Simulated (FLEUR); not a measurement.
## Several settings converged on Re (P-3m1, 2 atoms in the cell)

```
Re
1.0
    1.37310    -2.37828     0.00000
    1.37310     2.37828     0.00000
    0.00000     0.00000     4.43770
Re
2
Direct
  0.33333   0.66667   0.26127
  0.66667   0.33333   0.75000
```

Base method: PBE, all-electron FLAPW (FLEUR), scalar-relativistic valence.

Base settings: Kmax = 4.3 1/bohr; GmaxXC = 17.2 1/bohr; xcFunctional = pbe; jspins = 1; l_soc = F; mode = hist; fermiSmearingEnergy = 0.00367493 Htr; mesh (inpgen div1-3) = 6 6 4; inpgen gamma flag = true; Gmax = 17.2 1/bohr.

Core times come from one kind of shared machine, to one figure; runs under 30 s give none.

**Shifted k-point meshes**

In this ladder: kpt_gamma = false.

Only quantities that move along the ladder and can be compared are tabulated.

```csv
kpt_div,free energy less the last step's (meV/atom),largest difference of a force vector from the last step's (eV/Å),core time / last (rough)
2 2 2,-140.15,0.374,–
4 4 2,-15.45,0.301,0.08
8 8 4,-5.78,0.053,0.2
14 14 8,0.00,0.000,1
```

Coarsest kpt_div that holds the forces within 0.02 eV/Å: not settled: the last two steps still differ by 0.053 eV/Å, over half the tolerance, so the ladder does not show it.

Coarsest kpt_div that holds the free energy within 5 meV/atom: not settled: the last two steps still differ by 5.8 meV/atom, over half the tolerance, so the ladder does not show it.

**The k-point mesh at a smearing width of 0.3 eV**

In this ladder: fermiSmearingEnergy = 0.0110248 Htr. Moved along: kpt_gamma.

Only quantities that move along the ladder and can be compared are tabulated.

| kpt_div | free energy less the last step's (meV/atom) | largest difference of a force vector from the last step's (eV/Å) | core time / last (rough) |
|---|---|---|---|
| 5 5 3 | -16.92 | 0.049 | – |
| 7 7 4 | -7.61 | 0.018 | 0.2 |
| 10 10 6 | -0.03 | 0.003 | 0.3 |
| 15 15 8 | -0.04 | 0.001 | 0.7 |
| 18 18 10 | 0.00 | 0.000 | 1 |

Coarsest kpt_div that holds the forces within 0.02 eV/Å of the last step, with all finer ones: 7 7 4, at about 0.2 of the last step's time; the step before is off by 0.049 eV/Å.

Coarsest kpt_div that holds the free energy within 0.5 meV/atom of the last step, with all finer ones: 10 10 6, at about 0.3 of the last step's time; the step before is off by 7.6 meV/atom.

**The mesh under tetrahedron occupations**

In this ladder: mode = tetra; fermiSmearingEnergy = 0.0001 Htr.

Only quantities that move along the ladder and can be compared are tabulated.

```csv
kpt_div,free energy less the last step's (meV/atom),largest difference of a force vector from the last step's (eV/Å),core time / last (rough)
6 6 3,38.29,0.080,0.1
7 7 4,63.69,0.633,0.1
9 9 5,21.78,0.059,0.3
13 13 7,7.05,0.026,0.5
17 17 9,0.00,0.000,1
```

The 7 7 4 step is an outlier: it is further off than the coarser 6 6 3, and its force difference of 0.633 eV/Å compares with 0.018 eV/Å for the same mesh under 0.3 eV smearing. It is the only mesh here with an even division along c. Its miss looks like an artefact of the tetrahedron run on that mesh, not the usual error of a mesh this dense.

Coarsest kpt_div that holds the forces within 0.02 eV/Å: not settled: the last two steps still differ by 0.026 eV/Å, over half the tolerance, so the ladder does not show it.

Coarsest kpt_div that holds the free energy within 5 meV/atom: not settled: the last two steps still differ by 7.0 meV/atom, over half the tolerance, so the ladder does not show it.

On the base run: the starting cell has typed, rounded lattice constants, without a prior relaxation at this level. Its lattice was rescaled by up to half a per cent. One atom was moved a little off its site on purpose. Spin polarisation is off. Values depend on the basis (sphere radii, cutoffs, local orbitals), which need not be converged.
